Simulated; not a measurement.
Effect of F interstitial (started 1.90 Å from the nearest host atom) on CaF2

The parent structure is an 18-atom supercell of CaF2 in the fluorite structure (space group Fm-3m, No. 225; a = 5.439 Å) at its relaxed geometry.

The change: one F atom is added in an open site, starting 1.90 Å from the nearest host atom, atoms relaxed at fixed cell.

Calculations: plane-wave PAW DFT at the r2SCAN level (unnamed code 500 eV), spin-orbit coupling left out. Γ-centred 5×4×5 mesh, Fermi–Dirac width 0.01 eV.

| quantity | base | changed | shift |
|---|---|---|---|
| pressure | 0.0 GPa | 2.4 GPa | +2.4 GPa |
| gap of the supercell | 8.03 eV | 0.98 eV | -7.056 eV |
| final site of the added atom | – | close pair with one host F, its nearest neighbour; 6 Ca at 2.56–2.83 Å (octahedral) | – |

Final structure:

```xyz
19
Lattice="2.7196 5.4391 2.7196 2.7196 -5.4391 2.7196 5.4391 2.7196 -2.7196" Properties=species:S:1:pos:R:3 pbc="T T T"
Ca     5.4332    -0.0641     0.0282
Ca     0.0592     0.0937    -0.1144
Ca     2.6739     2.6804     0.0347
Ca     5.3708     5.4129    -0.0322
Ca     2.7542     0.0111     2.6716
Ca     5.4411     2.8173     2.6603
F      6.8350     1.2743     1.2506
F      1.2875     1.4378     1.3580
F      3.9959     4.0769     1.2498
F      4.0419     1.2753    -1.3268
F      4.0881     1.4308     4.0688
F      4.1191    -1.3811     1.4432
F      6.7838    -1.4825     1.3186
F      1.3084    -1.2967     1.2838
F      4.1704     1.4364     1.4251
F      6.8747     3.9735     1.2743
F      4.0644    -1.3089     4.1579
F      6.7290     1.4595     3.9203
F      2.8370     0.1366    -0.1561
```

In so small a cell the defect repeats every few ångströms: this is an ordered compound, not a dilute defect. The added atom started off the centre of the octahedral site, and the cell had no symmetry (P1) at the start or the end; another start could still end lower in energy. The defect cell is spin-polarised and ends with 1.0 μB.
